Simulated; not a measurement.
# CsSnI3: energy against volume

CsSnI3 (cubic perovskite, Pm-3m, 46.081 Å³/atom at rest, cube axes along x, y and z) under an equal strain ε along all three axes. PBEsol in a plane-wave DFT program (PAW, default set), 420 eV, 8×8×8 Γ-centred mesh, Fermi-Dirac smearing 0.05 eV; ions are relaxed within the symmetry of each cell.

Here V stands for volume and E for E less E0.

```csv
volume (Å³/atom),E less E0 (meV/atom),pressure (GPa)
42.057,?,?
43.637,8.14,1.12
44.442,3.55,0.71
45.256,0.88,0.34
46.081,0.00,0.00
46.915,0.79,-0.31
47.760,3.16,-0.59
48.614,7.01,-0.85
```

Taking the third-order Birch-Murnaghan form, a cubic in V^(-2/3) for E over the 7 complete rows: With u = V^(-2/3) - 0.0778, the rows have u = 0.0028795, 0.0019023, 0.0009437, 0.0000010, -0.0009238, -0.0018332, -0.0027255. Least squares gives E = -0.005 + 25.6·u + 963078·u² + 3520710·u³. Residuals (row less fit): 0.002, -0.003, 0.000, 0.005, 0.000, -0.003, 0.002; standard error 0.004 (degrees of freedom: 3). Its minimum lies at u = -0.0000133, so V0 = (0.0777867)^(-3/2) = 46.09. There d²E/du² = 1926000 and d³E/du³ = 2.112e7, so B0 = (4/9) × 46.09^(-7/3) × 1926000 × 0.160218 = 18.0 GPa (the last factor turns the table's units into GPa).

**Question.** Estimate the missing E (V = 42.057); what did the run itself give?

**Answer.** u = 0.0048877, so E = -0.005 + 25.6 × 0.0048877 + 963078 × 0.0048877² + 3520710 × 0.0048877³ = 23.539 meV/atom. The calculation gives 23.67 meV/atom, 0.131 meV/atom above the prediction (0.6 % of the calculated value). The row lies outside the fitted rows, so this is an extrapolation. The fitted rows scatter only by rounding.

This level leaves no gap over 0.05 eV at linear strains of -3.00, -1.80, -1.20 and -0.60 %, where the mesh may be coarse. The primitive cell can neither tilt nor turn polar against its symmetry, as such crystals can under strain. Other structures, which can take over under pressure, weren't tried. CsSnI3 is here the ideal cubic form; the compound distorts at low or room temperature. Rows are the converged runs of the series near zero and its far end; series whose fitted rows scatter by over a few per cent of the range, as at a crossing or softening among them, aren't shown in this form.
